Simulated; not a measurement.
Unnamed-code run on GaP (R3m, 2 atoms in the cell): self-consistent single point.

Computed with PBE, norm-conserving files (source: dft) (plane waves; the unnamed code).

```
GaP
1.0
    0.00000     2.73318     2.73318
    2.73318     0.00000     2.73318
    2.73318     2.73318     0.00000
Ga P
1 1
Direct
  0.00528   0.00528   0.00528
  0.25000   0.25000   0.25000
```

Reference input (self-consistent single point, DFT, PBE, plane waves, default PAW files): basis.ecutwfc = 420 eV; kpoints.mp_grid.grid = 8 8 8; hamiltonian.xc = pbe; hamiltonian.pseudopotentials = {kind: paw} (the program's default PAW files); scf.occupations.method = fermi_dirac; scf.occupations.width = 0.02 eV. This run's input differs from it in these lines:

Unnamed-code input:
```diff
@@ -9,3 +9,3 @@
 basis:
-  ecutwfc: 420.0 eV
+  ecutwfc: 925.0 eV
 kpoints:
@@ -16,3 +16,4 @@
   pseudopotentials:
-    kind: paw
+    kind: nc
+    source: dft
 scf:
```

Output, abridged:

```
SCF iter   1: F=—  HF=-2270.286899 eV  |F-HF|=—  |Δ(HF+E_count)|=         —  Δρ=3.81e-2  dr2=6.46e-1  ethr=3.10e-3  ⟨swp⟩=6.4  Hψ=5845  notcnv=0
all-band conjugate gradients solve this SCF's bands
preconditioner: auto → none
SCF iter   2: F=—  HF=-2270.153230 eV  |F-HF|=—  |Δ(HF+E_count)|=   1.34e-1  Δρ=1.73e-2  dr2=8.34e-2  ethr=3.10e-3  ⟨swp⟩=2.9  Hψ=1785  notcnv=0
   [... lines left out ...]
SCF iter   5: F=—  HF=-2270.147738 eV  |F-HF|=—  |Δ(HF+E_count)|=   8.54e-5  Δρ=1.52e-4  dr2=3.48e-6  ethr=4.81e-7  ⟨swp⟩=2.3  Hψ=1429  notcnv=0
SCF iter   6: F=—  HF=-2270.147740 eV  |F-HF|=—  |Δ(HF+E_count)|=   2.07e-6  Δρ=9.14e-5  dr2=1.40e-6  ethr=1.93e-8  ⟨swp⟩=2.0  Hψ=1430  notcnv=0
SCF iter   7: F=—  HF=-2270.147739 eV  |F-HF|=—  |Δ(HF+E_count)|=   5.48e-7  Δρ=3.21e-5  dr2=1.69e-7  ethr=7.77e-9  ⟨swp⟩=2.0  Hψ=1167  notcnv=0
SCF iter   8: F=-2270.147739 eV  HF=-2270.147739 eV  |F-HF|=3.53e-9  |Δ(HF+E_count)|=   6.25e-8  Δρ=3.84e-6  dr2=4.83e-9  ethr=5.56e-10  ⟨swp⟩=6.0  Hψ=4227  notcnv=0
SCF 1 converged in 8 iterations: F = -2270.147739 eV  dr2 = 4.83e-9
Free energy (F): -2270.147739 eV
Internal energy: -2270.147739 eV  (E = F + TS)
E sigma→0 (E₀):  -2270.147739 eV
Fermi energy:    8.338586 eV
--- Forces (eV/Å), atoms counted from 1 ---
  atom   1  Ga    -0.31143885    -0.31143885    -0.31143885
  atom   2  P      0.31144222     0.31144222     0.31144222
--- Stress (GPa, compression-positive) ---
        1.918398       0.934953       0.934953
        0.934953       1.918398       0.934953
        0.934953       0.934953       1.918398
  P = ⅓ Tr σ = 1.9184 GPa (19.184 kbar)
  The stress holds the Pulay correction. Without it, at fixed plane waves, as pw.x and ABINIT print it: P = -1.4578 GPa
```

The run converged in 8 iterations. Against the reference run the pressure hardly changes (1.84 to 1.92 GPa), the largest force hardly changes (0.538 to 0.539 eV/Å) and the gap on the mesh hardly changes (1.527 to 1.524 eV).

The starting cell has typed, rounded lattice constants, without a prior relaxation at this level. Its lattice was rescaled by up to half a per cent. One atom was moved a little off its site on purpose. The unnamed code's pressure includes its estimate of the finite-basis (Pulay) stress. Without the estimate this run gives -1.46 GPa. The cutoff lies below the one recommended for these files.
